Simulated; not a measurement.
Computed paths: Ru vacancy in AlRu (Pm-3m), neutral cell

Consider Ru vacancy in AlRu (Pm-3m), neutral cell. Level of theory: PBE, PAW (plane waves to 420 eV).

Settings: 54 host sites, the relaxed PBE lattice, a 2×2×2 k-point mesh shifted by half a step, smearing 0.10 eV, spin-restricted, no image-charge correction. Static, classical nuclei. Forms of the defect that were not tried may lie lower.

Barriers: single points on a 3×3×3 k-point mesh shifted by half a step at the bands' geometries (they differ from the bands' own by up to 0.09 eV, and are uncertain by about as much).

| Route | Start site over the lowest site run (eV) | Hop (Å) | Forward barrier (eV) | Backward barrier (eV) | Neighbours at the start | Neighbours at the saddle | Saddle order | Forward, on the band's own sampling (eV) |
|---|---|---|---|---|---|---|---|---|
| one Ru atom jumps into the vacancy from a nearby Ru site | 0.00 | 3.03 | 1.79 | 1.79 | 4 Al at 2.59, 4 Al at 2.60; 5 Ru at 2.99 Å | 4 Al at 2.40 Å | not checked, on a symmetry element | 1.88 |

Paths come from climbing-image nudged elastic band runs.  A band can be held on a symmetry element, so unchecked saddle points there may be too high.

The whole set of runs took about 1.6 core-hours (a rough figure).
